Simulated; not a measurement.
Mg: pressure series

The parent structure is Mg in the hcp (Mg type) structure (space group P6_3/mmc, No. 194).

```xyz
2
Lattice="3.1865 0.0000 0.0000 -1.5932 2.7595 0.0000 0.0000 0.0000 5.2236" Properties=species:S:1:pos:R:3 pbc="T T T"
Mg     0.0000     1.8397     3.9177
Mg     1.5932     0.9198     1.3059
```

Cell and atoms are relaxed at each pressure, on a 17×17×9 k-mesh with 0.05 eV Fermi-Dirac smearing. The c/a ratio of Mg is sensitive to the k-mesh, and that of the cell above is larger than the measured one.

The values are results of PBE, PAW, 420 eV (scalar-relativistic without spin-orbit coupling), not measurements.

Notes on the quantities. enthalpy: H = E + PV relative to the base's energy.

```csv
variant,lattice parameter a,enthalpy
base,3.186 Å,–
pressure −2 GPa,3.252 Å,-0.30 eV/atom
pressure −1 GPa,3.217 Å,-0.15 eV/atom
pressure 0.3 GPa,3.178 Å,+0.04 eV/atom
pressure 0.7 GPa,3.167 Å,+0.10 eV/atom
pressure 1.5 GPa,3.147 Å,+0.21 eV/atom
pressure 3 GPa,3.113 Å,+0.41 eV/atom
pressure 5 GPa,3.074 Å,+0.68 eV/atom
pressure 7.5 GPa,3.032 Å,+0.99 eV/atom
pressure 10 GPa,[?],+1.29 eV/atom
```

**Question.** One entry is withheld; estimate it.

**Answer.** 
- pressure 10 GPa, lattice parameter a: 2.996 Å

Load acts through the strain it causes; cell and atoms are relaxed under it. Whether these cells are dynamically stable was not tested. Competing high-pressure phases were not computed.
